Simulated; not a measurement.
# ZnS, element substitutions

Start from ZnS in the wurtzite structure (space group P6_3mc, No. 186; a = 3.782 Å, c = 6.208 Å).

Each row replaces one element on all its sites; cell and atoms are relaxed.

All numbers come from PBEsol (PAW, scalar-relativistic without spin-orbit coupling), without spin polarisation; magnetic states of the swap products were not tried.

```tsv
case	band gap	volume per atom
base	2.15 eV	19.23 Å³
Zn → Ag	zero	21.60 Å³
Zn → Zr	under 0.05 eV	20.90 Å³
Zn → Ga	zero	21.61 Å³
```

Swap products start from the parent's structure and symmetry; they can be hypothetical, and stability was not tested. Whether a small gap is open or closed can change with the level of theory.
